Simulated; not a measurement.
Starting structure for the (110) surface of silicon, Cl on every dangling bond (bottom of the slab: built like the top, H on every dangling bond, free).

```
CELL_PARAMETERS angstrom
      3.86787     0.00000     0.00000
      0.00000     5.47000     0.00000
      0.00000     0.00000    33.00000
ATOMIC_POSITIONS crystal
  Si 0.00000 0.00000 0.28364
  Si 0.50000 0.75000 0.28364
  Si 0.50000 0.50000 0.34224
  Si 0.00000 0.25000 0.34224
  Si 0.00000 0.00000 0.40085
  Si 0.50000 0.75000 0.40085
  Si 0.50000 0.50000 0.45945
  Si 0.00000 0.25000 0.45945
  Si 0.00000 0.00000 0.51805
  Si 0.50000 0.75000 0.51805
  Si 0.50000 0.50000 0.57666
  Si 0.00000 0.25000 0.57666
  Si 0.00000 0.00000 0.63526
  Si 0.50000 0.75000 0.63526
  Si 0.50000 0.50000 0.69387
  Si 0.00000 0.25000 0.69387
  H  0.00000 0.15621 0.24702
  H  0.50000 0.59379 0.24702
  Cl 0.50000 0.65639 0.75298
  Cl 0.00000 0.09361 0.75298
```

Method: PBE (plane waves to 420 eV, PAW).

Set-up: 20 atoms, 16.7 Å thick at the start with caps and adatoms; mesh 7x5x1; 0.025 eV smearing; dipole correction on; 4 atoms held, the rest relaxed; symmetry of the start imposed; no spin, no spin-orbit, no U. Held atoms (counted from 1): 7, 8, 9, 10.

### Question
Which atoms move most when this structure relaxes, how far, and what energy is gained?

### Answer
the energy falls by 0.17 eV. It is one candidate, not shown to be the stable structure of the face. Moves over a fifth of the largest (Å, atoms counted from 1):

```tsv
atom	Δx	Δy	Δz
Cl19	0.00	-0.09	-0.13
Cl20	0.00	0.09	-0.13
Si15	0.00	-0.03	-0.08
Si16	0.00	0.03	-0.08
```

Path of the relaxation:

```json
[
 {"step": "1", "E − E_final (eV)": "0.167", "largest force component (eV/Å)": "1.037"},
 {"step": "2", "E − E_final (eV)": "0.050", "largest force component (eV/Å)": "0.357"},
 {"step": "3", "E − E_final (eV)": "0.003", "largest force component (eV/Å)": "0.171"},
 {"step": "4", "E − E_final (eV)": "0.000", "largest force component (eV/Å)": "0.020"},
 {"step": "5", "E − E_final (eV)": "0.000", "largest force component (eV/Å)": "0.020"}
]
```
